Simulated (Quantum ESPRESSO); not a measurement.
## Input and output of a self-consistent single point for CsLiBr2 (P4/nmm, 8 atoms in the cell) (Quantum ESPRESSO)

Level of theory: LDA (PW92), PseudoDojo standard norm-conserving (LDA) pseudopotentials (plane waves; Quantum ESPRESSO 7.5).

The input file:

```fortran
&CONTROL
   calculation = 'scf'
   prefix = 'scf'
   outdir = './tmp/'
   pseudo_dir = './'
   tprnfor = .true.
   tstress = .true.
/
&SYSTEM
   ibrav = 6
   celldm(1) = 9.791124586
   celldm(3) = 1.91654121407
   nat = 8
   ntyp = 3
   ecutwfc = 75
   occupations = 'fixed'
   nbnd = 30
/
&ELECTRONS
   conv_thr = 1.0d-9
   mixing_beta = 0.7
/
ATOMIC_SPECIES
Cs   132.9055  Cs.upf
Li     6.9400  Li.upf
Br    79.9040  Br.upf
ATOMIC_POSITIONS {crystal}
Cs    0.000000000    0.500000000    0.300030000
Cs    0.500000000    0.000000000    0.699970000
Li    0.500000000    0.000000000    0.082480000
Li    0.000000000    0.500000000    0.917520000
Br    0.000000000    0.500000000    0.665920000
Br    0.500000000    0.000000000    0.334080000
Br    0.000000000    0.000000000    0.000000000
Br    0.500000000    0.500000000    0.000000000
K_POINTS {automatic}
3 3 2  0 0 0
```

Output (repeated stretches shortened):

```
     G-vector sticks info
     --------------------
     sticks:   dense  smooth     PW     G-vecs:    dense   smooth      PW
     Sum        2285    2285    613               157795   157795   22129

     bravais-lattice index     =            6
     lattice parameter (alat)  =       9.7911  a.u.
     unit-cell volume          =    1798.9367 (a.u.)^3
     number of atoms/cell      =            8
     number of atomic types    =            3
     number of electrons       =        52.00
     number of Kohn-Sham states=           30
     kinetic-energy cutoff     =      75.0000  Ry
     charge density cutoff     =     300.0000  Ry
     scf convergence threshold =      1.0E-09
     mixing beta               =       0.7000
     number of iterations used =            8  plain     mixing
     Exchange-correlation= SLA  PW   NOGX NOGC
                           (   1   4   0   0   0   0   0)

     crystal axes: (cart. coord. in units of alat)
               a(1) = (   1.000000   0.000000   0.000000 )
               a(2) = (   0.000000   1.000000   0.000000 )
               a(3) = (   0.000000   0.000000   1.916541 )

     reciprocal axes: (cart. coord. in units 2 pi/alat)
               b(1) = (  1.000000  0.000000  0.000000 )
               b(2) = (  0.000000  1.000000  0.000000 )
               b(3) = (  0.000000  0.000000  0.521773 )

     ./Cs.upf
     Pseudo is Norm-conserving + core correction, Zval =  9.0
     Using radial grid of 2328 points,  8 beta functions with:

     ./Li.upf
     Pseudo is Norm-conserving, Zval =  3.0
     Using radial grid of 1944 points,  4 beta functions with:

     ./Br.upf
     Pseudo is Norm-conserving + core correction, Zval =  7.0
     Using radial grid of 1084 points,  6 beta functions with:

     atomic species   valence    mass     pseudopotential
     Cs                9.00   132.90550     Cs( 1.00)
     Li                3.00     6.94000     Li( 1.00)
     Br                7.00    79.90400     Br( 1.00)

     16 Sym. Ops., with inversion, found ( 8 have fractional translation)

   Cartesian axes

     site n.     atom                  positions (alat units)
         1        Cs     tau(   1) = (   0.0000000   0.5000000   0.5750199  )
         2        Cs     tau(   2) = (   0.5000000   0.0000000   1.3415214  )
         3        Li     tau(   3) = (   0.5000000   0.0000000   0.1580763  )
         4        Li     tau(   4) = (   0.0000000   0.5000000   1.7584649  )
         5        Br     tau(   5) = (   0.0000000   0.5000000   1.2762631  )
         6        Br     tau(   6) = (   0.5000000   0.0000000   0.6402781  )
         7        Br     tau(   7) = (   0.0000000   0.0000000   0.0000000  )
         8        Br     tau(   8) = (   0.5000000   0.5000000   0.0000000  )

     number of k points=     6
                       cart. coord. in units 2pi/alat
        k(    1) = (   0.0000000   0.0000000   0.0000000), wk =   0.1111111
        k(    2) = (   0.0000000   0.0000000  -0.2608866), wk =   0.1111111
        k(    3) = (   0.0000000   0.3333333   0.0000000), wk =   0.4444444
        k(    4) = (   0.0000000   0.3333333  -0.2608866), wk =   0.4444444
        k(    5) = (   0.3333333   0.3333333   0.0000000), wk =   0.4444444
        k(    6) = (   0.3333333   0.3333333  -0.2608866), wk =   0.4444444

     Dense  grid:   157795 G-vectors     FFT dimensions: (  54,  54, 108)

     Initial potential from superposition of free atoms

     starting charge      51.9288, renormalised to      52.0000

     Self-consistent Calculation

     iteration #  1     ecut=    75.00 Ry     beta= 0.70
     Davidson diagonalization with overlap
     ethr =  1.00E-02,  avg # of iterations =  5.8

     Threshold (ethr) on eigenvalues was too large:
     Diagonalizing with lowered threshold

     Davidson diagonalization with overlap
     ethr =  2.97E-04,  avg # of iterations =  4.3

     total energy              =    -249.42595467 Ry
     estimated scf accuracy    <       0.13956377 Ry

     iteration #  2     ecut=    75.00 Ry     beta= 0.70
     Davidson diagonalization with overlap
     ethr =  2.68E-04,  avg # of iterations =  4.5

     total energy              =    -249.46507078 Ry
     estimated scf accuracy    <       0.03634249 Ry

     iteration #  3     ecut=    75.00 Ry     beta= 0.70
     Davidson diagonalization with overlap
     ethr =  6.99E-05,  avg # of iterations =  2.8

     total energy              =    -249.47242984 Ry
     estimated scf accuracy    <       0.00133040 Ry

   [... 4 blocks of this kind left out ...]

     iteration #  8     ecut=    75.00 Ry     beta= 0.70
     Davidson diagonalization with overlap
     ethr =  1.83E-10,  avg # of iterations =  5.0

     total energy              =    -249.47298511 Ry
     estimated scf accuracy    <          1.6E-09 Ry

     iteration #  9     ecut=    75.00 Ry     beta= 0.70
     Davidson diagonalization with overlap
     ethr =  3.07E-12,  avg # of iterations =  6.5

     End of self-consistent calculation

          k = 0.0000 0.0000 0.0000 ( 19723 PWs)   bands (ev):

   -41.6004 -41.5998 -17.9720 -17.9630 -11.6309 -11.0475 -10.9004 -10.8872
    -4.8253  -4.7837  -4.7491  -4.7491  -4.6966  -4.6966  -0.6687  -0.6687
    -0.2236   0.5904   0.9617   1.1228   1.1228   1.2102   1.2102   1.2843
     1.4798   1.4798   5.6833   6.8968   7.0305   7.7340

          k = 0.0000 0.0000-0.2609 ( 19764 PWs)   bands (ev):

   -41.6004 -41.5998 -17.9712 -17.9638 -11.6325 -11.0475 -10.9069 -10.8780
    -4.9004  -4.7397  -4.7397  -4.7187  -4.7062  -4.7062  -0.6705  -0.6705
    -0.0572   0.7109   0.9053   0.9606   1.0663   1.0663   1.2981   1.2981
     1.4601   1.4601   6.4594   6.6120   6.9992   7.2326

   [... 4 blocks of this kind left out ...]

     highest occupied, lowest unoccupied level (ev):     1.6687    5.6833

!    total energy              =    -249.47298512 Ry
     estimated scf accuracy    <          4.4E-10 Ry

     The total energy is the sum of the following terms:
     one-electron contribution =     -49.85169107 Ry
     hartree contribution      =      39.64782275 Ry
     xc contribution           =     -75.38863154 Ry
     ewald contribution        =    -163.88048525 Ry

     convergence has been achieved in   9 iterations

     Forces acting on atoms (cartesian axes, Ry/au):

     atom    1 type  1   force =     0.00000000    0.00000000    0.00013490
     atom    2 type  1   force =     0.00000000    0.00000000   -0.00013490
     atom    3 type  2   force =     0.00000000    0.00000000    0.00191038
     atom    4 type  2   force =     0.00000000    0.00000000   -0.00191038
     atom    5 type  3   force =     0.00000000    0.00000000    0.00279616
     atom    6 type  3   force =     0.00000000    0.00000000   -0.00279616
     atom    7 type  3   force =     0.00000000    0.00000000    0.00000000
     atom    8 type  3   force =     0.00000000    0.00000000    0.00000000

     Total force =     0.004793     Total SCF correction =     0.000038

          total   stress  (Ry/bohr**3)                   (kbar)     P=      -18.21
  -0.00012886   0.00000000   0.00000000          -18.96        0.00        0.00
   0.00000000  -0.00012886   0.00000000            0.00      -18.96        0.00
   0.00000000   0.00000000  -0.00011365            0.00        0.00      -16.72

   JOB DONE.
```

The run converged in 9 iterations.

The starting cell comes from a database of computed structures (which also holds hypothetical and non-ambient phases and stackings), without a prior relaxation at this level.

Cost on one core of a shared machine: roughly 40 s.
